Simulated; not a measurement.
Start of a relaxation of a bare Al wire along [111], 13 atoms a period:

```yaml
crystal:
  lattice:
    - [16.00000, 0.00000, 0.00000]
    - [0.00000, 17.00000, 0.00000]
    - [0.00000, 0.00000, 6.99749]
  atoms:
    - { symbol: Al, position: [0.34538, 0.41598, 0.00000] }
    - { symbol: Al, position: [0.34538, 0.58402, 0.00000] }
    - { symbol: Al, position: [0.39692, 0.50000, 0.33333] }
    - { symbol: Al, position: [0.44846, 0.41598, 0.66667] }
    - { symbol: Al, position: [0.44846, 0.58402, 0.66667] }
    - { symbol: Al, position: [0.50000, 0.33196, 0.00000] }
    - { symbol: Al, position: [0.50000, 0.50000, 0.00000] }
    - { symbol: Al, position: [0.50000, 0.66804, 0.00000] }
    - { symbol: Al, position: [0.55154, 0.41598, 0.33333] }
    - { symbol: Al, position: [0.55154, 0.58402, 0.33333] }
    - { symbol: Al, position: [0.60308, 0.50000, 0.66667] }
    - { symbol: Al, position: [0.65462, 0.41598, 0.00000] }
    - { symbol: Al, position: [0.65462, 0.58402, 0.00000] }
```

Method: PBE (plane waves to 420 eV, PAW). Mesh 1×1×10. No spin polarisation. Periodic along z alone, with about 11 Å of vacuum beside it. An idealised model, cut from the bulk lattice. Fermi–Dirac width 0.05 eV. Atoms and the period are free.

What does it relax into, and how much energy is released?

The free energy falls by 0.717 eV a period.

```yaml
crystal:
  lattice:
    - [16.00000, 0.00000, 0.00000]
    - [0.00000, 17.00000, 0.00000]
    - [0.00000, 0.00000, 6.53319]
  atoms:
    - { symbol: Al, position: [0.35141, 0.41926, 0.00000] }
    - { symbol: Al, position: [0.35141, 0.58074, 0.00000] }
    - { symbol: Al, position: [0.39601, 0.50000, 0.33936] }
    - { symbol: Al, position: [0.44800, 0.41524, 0.66064] }
    - { symbol: Al, position: [0.44800, 0.58476, 0.66064] }
    - { symbol: Al, position: [0.50000, 0.33852, 0.00000] }
    - { symbol: Al, position: [0.50000, 0.50000, 0.00000] }
    - { symbol: Al, position: [0.50000, 0.66148, 0.00000] }
    - { symbol: Al, position: [0.55200, 0.41524, 0.33936] }
    - { symbol: Al, position: [0.55200, 0.58476, 0.33936] }
    - { symbol: Al, position: [0.60399, 0.50000, 0.66064] }
    - { symbol: Al, position: [0.64859, 0.41926, 0.00000] }
    - { symbol: Al, position: [0.64859, 0.58074, 0.00000] }
```
